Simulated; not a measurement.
Starting structure for NH3 on the 1x1 (101) surface of anatase TiO2 (cut with top plane O), one in a 2x1 cell, started at the site 'top O #2'.

Host crystal: anatase TiO2, with a band gap (PBE, scalar-relativistic without spin-orbit coupling).

```
CELL_PARAMETERS angstrom
      7.59752     0.00000     0.00000
      1.89938     5.20899     0.00000
      0.00000     0.00000    28.50000
ATOMIC_POSITIONS crystal
  O  0.14089 0.43645 0.33526
  O  0.64089 0.43645 0.33526
  Ti 0.06428 0.74287 0.36727
  Ti 0.56428 0.74287 0.36727
  O  0.28898 0.84409 0.35911
  O  0.78898 0.84409 0.35911
  O  0.46828 0.12690 0.38395
  O  0.96828 0.12690 0.38395
  Ti 0.19890 0.20438 0.38398
  Ti 0.69890 0.20438 0.38398
  O  0.11103 0.55589 0.41952
  O  0.61103 0.55589 0.41952
  O  0.21927 0.12291 0.45736
  O  0.71927 0.12291 0.45736
  Ti 0.13521 0.45918 0.48977
  Ti 0.63521 0.45918 0.48977
  O  0.36508 0.53967 0.49123
  O  0.86508 0.53967 0.49123
  O  0.04246 0.83018 0.50877
  O  0.54246 0.83018 0.50877
  Ti 0.27233 0.91067 0.51023
  Ti 0.77233 0.91067 0.51023
  O  0.18826 0.24694 0.54264
  O  0.68826 0.24694 0.54264
  O  0.29651 0.81396 0.58048
  O  0.79651 0.81396 0.58048
  Ti 0.20863 0.16547 0.61602
  Ti 0.70863 0.16547 0.61602
  O  0.43926 0.24295 0.61605
  O  0.93926 0.24295 0.61605
  O  0.11856 0.52576 0.64089
  O  0.61856 0.52576 0.64089
  Ti 0.34325 0.62698 0.63273
  Ti 0.84325 0.62698 0.63273
  O  0.26665 0.93341 0.66474
  O  0.76665 0.93341 0.66474
  N  0.11856 0.52576 0.70615
  H  0.24228 0.52576 0.71948
  H  0.01763 0.68204 0.71948
  H  0.09577 0.36948 0.71948
```

Calculation: PBE (plane waves to 420 eV, PAW).

Slab: 40 atoms, 9.4 Å thick at the start under the adsorbate (thin: gaps and levels are the slab's own); k 3x4x1, smearing 0.01 eV, dipole-corrected; 14 atoms held, the rest relaxed; no symmetry held; no spin, no spin-orbit, no U, no dispersion correction. Held atoms (counted from 1): 1, 2, 3, 4, 5, 6, 7, 8, 9, 10, 11, 12, 13, 14.

Q: Which atoms move most when this structure relaxes, how far, and what energy is gained?

A: the energy falls by 3.35 eV. At the end it is bonded to Ti. In PBE it is, or lies within 0.03 eV of, the lowest of the starts that converged. Moves over a fifth of the largest (Å, atoms counted from 1):

```tsv
atom	Δx	Δy	Δz
H40	1.87	-0.50	-0.26
H38	1.83	-0.50	0.19
H39	1.75	-0.62	0.42
N37	1.83	-0.39	0.17
```

Path of the relaxation:

```csv
step,E − E_final (eV),largest force component (eV/Å)
1,3.348,6.031
4,1.001,0.306
8,0.656,1.141
11,0.373,0.195
14,0.167,0.221
17,0.058,0.339
21,0.003,0.189
25,0.000,0.018
```
